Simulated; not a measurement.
## A self-consistent single point of As2S3 (P-1, 20 atoms in the cell) with the unnamed code

Level of theory: PBEsol, default PAW files made with PBE (plane waves; the unnamed code).

Input as run:

Unnamed-code input:
```yaml
# As2S3
crystal:
  lattice:
    - [5.814320, 0.000000, 0.000000]
    - [0.014070, 8.956939, 0.000000]
    - [2.424708, 2.061104, 10.108091]
  atoms:
    - { symbol: As, position: [0.607300, 0.640960, 0.324600] }
    - { symbol: As, position: [0.392700, 0.359040, 0.675400] }
    - { symbol: As, position: [0.179840, 0.828080, 0.166400] }
    - { symbol: As, position: [0.820160, 0.171920, 0.833600] }
    - { symbol: As, position: [0.623780, 0.324870, 0.169910] }
    - { symbol: As, position: [0.376220, 0.675130, 0.830090] }
    - { symbol: As, position: [0.066520, 0.139280, 0.328570] }
    - { symbol: As, position: [0.933480, 0.860720, 0.671430] }
    - { symbol: S, position: [0.096440, 0.077640, 0.126660] }
    - { symbol: S, position: [0.903560, 0.922360, 0.873340] }
    - { symbol: S, position: [0.493650, 0.877590, 0.246250] }
    - { symbol: S, position: [0.506350, 0.122410, 0.753750] }
    - { symbol: S, position: [0.245570, 0.375990, 0.253630] }
    - { symbol: S, position: [0.754430, 0.624010, 0.746370] }
    - { symbol: S, position: [0.940090, 0.729770, 0.368150] }
    - { symbol: S, position: [0.059910, 0.270230, 0.631850] }
    - { symbol: S, position: [0.697910, 0.229320, 0.371540] }
    - { symbol: S, position: [0.302090, 0.770680, 0.628460] }
    - { symbol: S, position: [0.744960, 0.573940, 0.124830] }
    - { symbol: S, position: [0.255040, 0.426060, 0.875170] }
basis:
  ecutwfc: 420.0
kpoints:
  mp_grid:
    grid: [3, 2, 2]
hamiltonian:
  xc: pbesol
  pseudopotentials:
    kind: paw
scf:
  occupations:
    method: fixed
output:
  forces: true
  eigenvalues: true
  stress: true
```

Log, with long lists cut:

```
WARN dft: RAYON_NUM_THREADS=1 ignored (pool sized by the plan → 1); use --threads N
Pseudopotentials: kind: paw
Pseudopotential: As, paw, valence charge 15
Pseudopotential: S, paw, valence charge 6
Crystal: 20 atoms, lattice volume = 526.414 Å³
Basis set: ecut = 420 eV, 10277 PW (Γ), exchange–correlation on 80×120×144 points (8 copies of the dense FFT grid, shifted against one another)
Bands: 116, of which v1, the nominal top of the filled ones, is band 96 counted from 1 (95 counted from 0)
Symmetry: 2 space group operations
Space group: P-1 (ITA 2), of the structure as read, at distance tolerance 8.1e-5 Å
k-points: 8 of 12
PAW frozen core: As, regenerated for the run's functional, and the local potential with it
PAW frozen core: S, regenerated for the run's functional, and the local potential with it
Initial density: superposition of atomic densities (neutral atoms: chi_scale 0, normalization atom), corrected by the library's trained network
Initial wavefunctions: pseudopotential atomic-orbital guess
Eigensolver: davidson
Functional: x = pbesol(κ = 0.804, μ = 0.12345679012345678), c = pbesol(β = 0.046)
SCF iter   1: F=—  HF=-49125.159435 eV  |F-HF|=—  |Δ(HF+E_count)|=         —  Δρ=4.26e-3  dr2=1.35e-1  ethr=1.77e-3  ⟨swp⟩=5.0  Hψ=3069  notcnv=0  defer=126
all-band conjugate gradients solve this SCF's bands
preconditioner: auto → Resta (q_TF=auto, 2.306 Å⁻¹)
SCF iter   2: F=—  HF=-49125.127570 eV  |F-HF|=—  |Δ(HF+E_count)|=   3.19e-2  Δρ=1.79e-3  dr2=1.71e-2  ethr=7.04e-5  ⟨swp⟩=2.0  Hψ=1186  notcnv=0  defer=144
SCF iter   3: F=—  HF=-49125.126237 eV  |F-HF|=—  |Δ(HF+E_count)|=   1.33e-3  Δρ=5.87e-4  dr2=2.37e-3  ethr=8.90e-6  ⟨swp⟩=3.0  Hψ=1595  notcnv=0  defer=144
SCF iter   4: F=—  HF=-49125.126579 eV  |F-HF|=—  |Δ(HF+E_count)|=   3.42e-4  Δρ=1.87e-4  dr2=3.69e-4  ethr=1.24e-6  ⟨swp⟩=2.0  Hψ=1547  notcnv=0  defer=144
SCF iter   5: F=—  HF=-49125.126670 eV  |F-HF|=—  |Δ(HF+E_count)|=   9.11e-5  Δρ=7.64e-5  dr2=3.56e-5  ethr=1.92e-7  ⟨swp⟩=2.0  Hψ=1563  notcnv=0  defer=118
SCF iter   6: F=—  HF=-49125.126620 eV  |F-HF|=—  |Δ(HF+E_count)|=   4.99e-5  Δρ=1.94e-5  dr2=4.57e-6  ethr=1.85e-8  ⟨swp⟩=2.0  Hψ=1168  notcnv=0  defer=117
SCF iter   7: F=—  HF=-49125.126622 eV  |F-HF|=—  |Δ(HF+E_count)|=   1.89e-6  Δρ=8.30e-6  dr2=7.87e-7  ethr=2.38e-9  ⟨swp⟩=2.0  Hψ=1579  notcnv=0  defer=117
SCF iter   8: F=—  HF=-49125.126623 eV  |F-HF|=—  |Δ(HF+E_count)|=   7.20e-7  Δρ=3.10e-6  dr2=1.05e-7  ethr=4.10e-10  ⟨swp⟩=2.0  Hψ=1579  notcnv=0  defer=117
SCF iter   9: F=-49125.126623 eV  HF=-49125.126623 eV  |F-HF|=5.57e-9  |Δ(HF+E_count)|=   1.11e-7  Δρ=1.25e-6  dr2=1.62e-8  ethr=5.21e-11  ⟨swp⟩=10.5  Hψ=4560  notcnv=0
SCF 1 converged in 9 iterations: F = -49125.126623 eV  dr2 = 1.62e-8
SCF converged after 9 iterations
Free energy (F): -49125.126623 eV
Harris-Foulkes:  -49125.126623 eV  (|F-HF|=5.57e-9)
Internal energy: -49125.126623 eV  (E = F + TS)
E sigma→0 (E₀):  -49125.126623 eV
Fermi energy:    4.336703 eV
--- Per-component energies (eV) ---
  E_band       = -2684.833092
  E_kinetic    = 2081.527786
  E_local      = -21005.702706  (includes V_loc(G=0)·N_el)
  E_nonlocal   = -4993.266945
  E_hartree    = 10553.321439
  E_xc         = -1770.459618
  E_vxc        = -1664.707091  (∫ρ·V_xc dr)
  E_paw        = -21352.403562  (= ΣΔE_a)
  E_vpaw       = 1790.668921  (= ΣTr[D̂ρ^β])
  E_aug_tail   = 0.000075  (compensation charges beyond the density's cutoff)
  E_ewald      = -12646.617912
  E_core_change = 8.474821  (= ΣΔE_core)
  E_smearing   = -0.000000  (= −TS)
  E_closure    = -0.000000  (closes the sum)
  Σ components = -49125.126623   (vs F -49125.126623, Δ=0.00e0)
--- Forces (eV/Å), atoms counted from 1 ---
  atom   1  As    -0.09171035    -0.13137005     0.09886360
  atom   2  As     0.09171035     0.13137005    -0.09886360
  atom   3  As    -0.09145673    -0.10996138    -0.06820201
  atom   4  As     0.09145673     0.10996138     0.06820201
  atom   5  As     0.07854500    -0.11795773    -0.06188382
  atom   6  As    -0.07854500     0.11795773     0.06188382
  atom   7  As     0.07781919    -0.12419066     0.09370803
  atom   8  As    -0.07781919     0.12419066    -0.09370803
  atom   9  S     -0.03433933     0.07946146    -0.10771190
  atom  10  S      0.03433933    -0.07946146     0.10771190
  atom  11  S      0.02888572     0.12587138     0.01652240
  atom  12  S     -0.02888572    -0.12587138    -0.01652240
  atom  13  S     -0.03109198     0.12050689     0.01663884
  atom  14  S      0.03109198    -0.12050689    -0.01663884
  atom  15  S      0.07687022     0.06378313     0.06793149
  atom  16  S     -0.07687022    -0.06378313    -0.06793149
  atom  17  S     -0.06853865     0.06743025     0.06120230
  atom  18  S      0.06853865    -0.06743025    -0.06120230
  atom  19  S      0.01746514     0.07990924    -0.09114675
  atom  20  S     -0.01746514    -0.07990924     0.09114675
  max |Σ_I F_I| component: 0.00e0 eV/Å
--- Stress (GPa, compression-positive) ---
       -0.438687      -0.002397      -0.031575
       -0.002397      -0.355498      -0.114086
       -0.031575      -0.114086      -0.206539
  P = ⅓ Tr σ = -0.3336 GPa (-3.336 kbar)
  The stress holds the Pulay correction. Without it, at fixed plane waves, as pw.x and ABINIT print it: P = -0.3444 GPa
--- Band table (eV; the first three rows and the last of 8) ---
  k-point 0: bands = ["-31.5609", "-31.5609", "-31.5578", "-31.5578", "-31.5573", "-31.5573", "-31.5557", "-31.5557", "-31.5541", "-31.5541", "-31.5523", "-31.5523", "-31.5508", "-31.5508", "-31.5485", "-31.5485", "-31.4903", "-31.4903", "-31.4901", [...]
  k-point 1: bands = ["-31.5609", "-31.5609", "-31.5578", "-31.5578", "-31.5573", "-31.5573", "-31.5557", "-31.5557", "-31.5541", "-31.5541", "-31.5523", "-31.5523", "-31.5508", "-31.5508", "-31.5485", "-31.5485", "-31.4903", "-31.4903", "-31.4901", [...]
  k-point 2: bands = ["-31.5609", "-31.5609", "-31.5578", "-31.5578", "-31.5573", "-31.5573", "-31.5557", "-31.5557", "-31.5541", "-31.5541", "-31.5523", "-31.5523", "-31.5508", "-31.5508", "-31.5485", "-31.5485", "-31.4903", "-31.4903", "-31.4901", [...]
  k-point 7: bands = ["-31.5609", "-31.5609", "-31.5579", "-31.5579", "-31.5575", "-31.5575", "-31.5558", "-31.5558", "-31.5539", "-31.5539", "-31.5522", "-31.5522", "-31.5507", "-31.5507", "-31.5483", "-31.5483", "-31.4903", "-31.4903", "-31.4901", [...]
```

The run converged in 9 iterations.

The starting cell comes from a database of computed structures (which also holds hypothetical and non-ambient phases and stackings), without a prior relaxation at this level. The unnamed code's pressure includes its estimate of the finite-basis (Pulay) stress.

Cost on one core of a shared machine: roughly 40 s.
